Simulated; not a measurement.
## A computed series for BP: response to strain

Base system: BP in the zinc blende structure (space group F-43m, No. 216; a = 4.520 Å). Axes: x, y, z lie along the cube axes.

Strains are applied to the cell and any free atomic positions relax; under biaxial strain the out-of-plane vector relaxes too.

Level of theory: PBEsol/PAW, scalar-relativistic without spin-orbit coupling.

Notes on the quantities. energy relative to the base: free energy F.

| change | out-of-plane strain | energy relative to the base | shortest interatomic distance |
|---|---|---|---|
| base | – | 0 meV/atom | 1.957 Å |
| biaxial strain −2.08 %, plane normal [111], relaxed out of plane | [?] | [?] | [?] |
| biaxial strain −1.67 %, plane normal [111], relaxed out of plane | +0.37 % | +9.5 meV/atom | 1.933 Å |
| biaxial strain −0.83 %, plane normal [111], relaxed out of plane | +0.18 % | +2.3 meV/atom | 1.945 Å |
| biaxial strain −0.42 %, plane normal [111], relaxed out of plane | +0.09 % | +0.6 meV/atom | 1.951 Å |
| biaxial strain +0.83 %, plane normal [111], relaxed out of plane | -0.18 % | +2.2 meV/atom | 1.959 Å |
| biaxial strain +1.25 %, plane normal [111], relaxed out of plane | -0.26 % | +5.0 meV/atom | 1.959 Å |
| biaxial strain +1.67 %, plane normal [111], relaxed out of plane | -0.34 % | +8.8 meV/atom | 1.960 Å |
| biaxial strain +2.08 %, plane normal [111], relaxed out of plane | -0.42 % | +14 meV/atom | 1.960 Å |
| biaxial strain +2.50 %, plane normal [111], relaxed out of plane | -0.50 % | +19 meV/atom | 1.960 Å |

Task: Some entries are withheld; estimate them.

Result: 
- biaxial strain −2.08 %, plane normal [111], relaxed out of plane, out-of-plane strain: +0.46 %
- biaxial strain −2.08 %, plane normal [111], relaxed out of plane, energy relative to the base: +15 meV/atom
- biaxial strain −2.08 %, plane normal [111], relaxed out of plane, shortest interatomic distance: 1.927 Å

No phonon test of stability was made.
